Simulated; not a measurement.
# Sn: response to strain

Take Sn (space group I4_1/amd, No. 141; relaxed with 0.1 eV smearing) as the base.

```yaml
crystal:
  lattice:
    - [-2.97480, 2.97480, 1.60677]
    - [2.97480, -2.97480, 1.60677]
    - [2.97480, 2.97480, -1.60677]
  atoms:
    - { symbol: Sn, position: [0.75000, 0.25000, 0.50000] }
    - { symbol: Sn, position: [0.00000, 0.00000, 0.00000] }
```

Cartesian axes are those of the cell as printed.

Strains are applied to the cell and any free atomic positions relax; under biaxial strain the out-of-plane vector relaxes too.

Levels (PAW, earlier PAW set): PBE (420 eV, no spin-orbit coupling); r2SCAN (500 eV, scalar-relativistic without spin-orbit coupling).

The base cell above is that of PBE; each level relaxes its own structures.

Notes on the quantities. energy relative to the base: free energy F.

```json
[
 {"case": "biaxial strain +0.64 %, plane normal [001], relaxed out of plane", "energy relative to the base, PBE": "+0.7 meV/atom", "energy relative to the base, r2SCAN": "+0.8 meV/atom"},
 {"case": "isotropic strain −5.74 %", "energy relative to the base, PBE": "+156 meV/atom", "energy relative to the base, r2SCAN": "+173 meV/atom"},
 {"case": "uniaxial strain ε_yy = +4.18 %", "energy relative to the base, PBE": "+9.2 meV/atom", "energy relative to the base, r2SCAN": "+12 meV/atom"},
 {"case": "uniaxial strain ε_zz = +0.59 %", "energy relative to the base, PBE": "+0.2 meV/atom", "energy relative to the base, r2SCAN": "+0.3 meV/atom"}
]
```

The two levels differ by at most about 16 meV/atom. They put the cases in the same order.

A biaxial case was relaxed in a doubled cell and then solved in the primitive one. Whether these cells are dynamically stable was not tested.
